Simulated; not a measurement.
The reference is HfC in the rock salt structure (space group Fm-3m, No. 225; relaxed with 0.1 eV smearing).

```
HfC
1.0
    0.00000     2.32565     2.32565
    2.32565     0.00000     2.32565
    2.32565     2.32565     0.00000
Hf C
1 1
Direct
  0.00000   0.00000   0.00000
  0.50000   0.50000   0.50000
```

Cartesian axes are those of the cell as printed.

All numbers come from Kohn–Sham DFT with the PBE functional, run with PAW and 420 eV plane waves, scalar-relativistic without spin-orbit coupling.

Strains are applied to the cell and any free atomic positions relax; under biaxial strain the out-of-plane vector relaxes too.

One change was made to it. Results:

| quantity | base | after |
|---|---|---|
| energy relative to the base (free energy F) | 0 meV/atom | +44 meV/atom |
| shortest interatomic distance | 4.395 bohr | 4.263 bohr |

**Question.** Name the change that was made.
A. biaxial strain −3.00 %, plane normal [001], relaxed out of plane
B. biaxial strain −0.50 %, plane normal [001], relaxed out of plane
C. biaxial strain +1.00 %, plane normal [001], relaxed out of plane
D. biaxial strain +1.50 %, plane normal [001], relaxed out of plane
E. biaxial strain +3.00 %, plane normal [001], relaxed out of plane

**Answer.** A, biaxial strain −3.00 %, plane normal [001], relaxed out of plane. For comparison, the energy relative to the base in the other runs: biaxial strain +1.50 %, plane normal [001], relaxed out of plane gives +9.4 meV/atom; biaxial strain +3.00 %, plane normal [001], relaxed out of plane gives +36 meV/atom; biaxial strain −0.50 %, plane normal [001], relaxed out of plane gives +1.1 meV/atom; biaxial strain +1.00 %, plane normal [001], relaxed out of plane gives +4.2 meV/atom.

Whether these cells are dynamically stable was not tested. All final runs are without spin polarisation.
